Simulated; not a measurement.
A structure of Si0.75Ge0.25, ordered (0 0 1) on silicon (0 0 1) (film strained to the substrate, started from cuts of the bulks and a machine-learned relaxation) off equilibrium. The stack is hypothetical: its odd number of layers breaks the diamond stacking at one interface, where Ge27 and Si28 have their four neighbours nearly in one plane instead of a tetrahedron, unlike in a coherent epitaxial film:

```yaml
crystal:
  lattice:
    - [5.47000, 0.00000, -0.03334]
    - [0.00000, 5.47000, 0.11633]
    - [-1.31898, 3.11103, 26.57687]
  atoms:
    - { symbol: Si, position: [0.96766, 0.01363, 0.07711] }
    - { symbol: Si, position: [0.46855, 0.51452, 0.07721] }
    - { symbol: Si, position: [0.20597, 0.29800, 0.02602] }
    - { symbol: Si, position: [0.70009, 0.80303, 0.02536] }
    - { symbol: Si, position: [0.49850, 0.94290, 0.17988] }
    - { symbol: Si, position: [0.99863, 0.44239, 0.18000] }
    - { symbol: Si, position: [0.73306, 0.22896, 0.12848] }
    - { symbol: Si, position: [0.23224, 0.72838, 0.12853] }
    - { symbol: Si, position: [0.02843, 0.87384, 0.28291] }
    - { symbol: Si, position: [0.52840, 0.37382, 0.28290] }
    - { symbol: Si, position: [0.26377, 0.15806, 0.23141] }
    - { symbol: Si, position: [0.76365, 0.65819, 0.23141] }
    - { symbol: Si, position: [0.55731, 0.80536, 0.38584] }
    - { symbol: Si, position: [0.05720, 0.30536, 0.38584] }
    - { symbol: Si, position: [0.79330, 0.08981, 0.33437] }
    - { symbol: Si, position: [0.29328, 0.58975, 0.33436] }
    - { symbol: Si, position: [0.08653, 0.73534, 0.48895] }
    - { symbol: Si, position: [0.58401, 0.23370, 0.48904] }
    - { symbol: Si, position: [0.32120, 0.02025, 0.43728] }
    - { symbol: Si, position: [0.82135, 0.52013, 0.43744] }
    - { symbol: Si, position: [0.61769, 0.65727, 0.59122] }
    - { symbol: Si, position: [0.10105, 0.17199, 0.59114] }
    - { symbol: Si, position: [0.84748, 0.94763, 0.54014] }
    - { symbol: Si, position: [0.34683, 0.44848, 0.54045] }
    - { symbol: Ge, position: [0.86944, 0.75018, 0.76041] }
    - { symbol: Si, position: [0.36588, 0.24818, 0.76114] }
    - { symbol: Ge, position: [0.36369, 0.86092, 0.64986] }
    - { symbol: Si, position: [0.85749, 0.35673, 0.65033] }
    - { symbol: Si, position: [0.09759, 0.05113, 0.70791] }
    - { symbol: Si, position: [0.59907, 0.52873, 0.70863] }
    - { symbol: Ge, position: [0.93986, 0.58799, 0.97264] }
    - { symbol: Si, position: [0.43674, 0.08904, 0.97314] }
    - { symbol: Si, position: [0.63169, 0.96726, 0.81343] }
    - { symbol: Si, position: [0.13075, 0.45432, 0.81392] }
    - { symbol: Ge, position: [0.40371, 0.66844, 0.86706] }
    - { symbol: Si, position: [0.90080, 0.16867, 0.86685] }
    - { symbol: Si, position: [0.16798, 0.88901, 0.91989] }
    - { symbol: Si, position: [0.66757, 0.37202, 0.92013] }
```

Method: PBE (plane waves to 420 eV, PAW). Scalar-relativistic, without spin–orbit coupling; the runs are not spin-polarised. Its k-point mesh 4×4×1, Fermi–Dirac width 0.05 eV.

**Question.** What forces act on the atoms (eV/Å, in the order given), and what is the pressure?

**Answer.** 
```
atom      Fx      Fy      Fz
----  ------  ------  ------
Si1    0.004   0.011  -0.066
Si2    0.033   0.026  -0.039
Si3    0.011   0.027  -0.051
Si4   -0.103   0.038  -0.008
Si5    0.002  -0.017   0.002
Si6   -0.005  -0.004   0.026
Si7    0.010   0.049   0.021
Si8   -0.008   0.014   0.012
Si9   -0.025  -0.025  -0.002
Si10  -0.016  -0.022   0.001
Si11  -0.001   0.049   0.010
Si12  -0.003   0.040  -0.004
Si13   0.028  -0.032   0.017
Si14  -0.016  -0.019   0.016
Si15  -0.011   0.007   0.004
Si16  -0.013   0.002   0.012
Si17  -0.068  -0.022  -0.118
Si18   0.082   0.056  -0.104
Si19  -0.029   0.001  -0.004
Si20  -0.047  -0.020   0.054
Si21   0.146   0.078   0.089
Si22  -0.108  -0.057   0.078
Si23  -0.022   0.039  -0.165
Si24   0.012  -0.006  -0.132
Ge25  -0.021  -0.048   0.147
Si26   0.036  -0.019   0.304
Ge27   0.143   0.089  -0.009
Si28  -0.073  -0.137  -0.029
Si29   0.001   0.016   0.034
Si30   0.022  -0.097  -0.077
Ge31  -0.053   0.020  -0.065
Si32   0.033  -0.017  -0.069
Si33   0.043   0.001   0.154
Si34   0.048  -0.007   0.132
Ge35  -0.037  -0.005  -0.044
Si36   0.014  -0.038  -0.057
Si37  -0.041  -0.054  -0.053
Si38   0.032   0.082  -0.016
```

Pressure: -0.16 GPa.
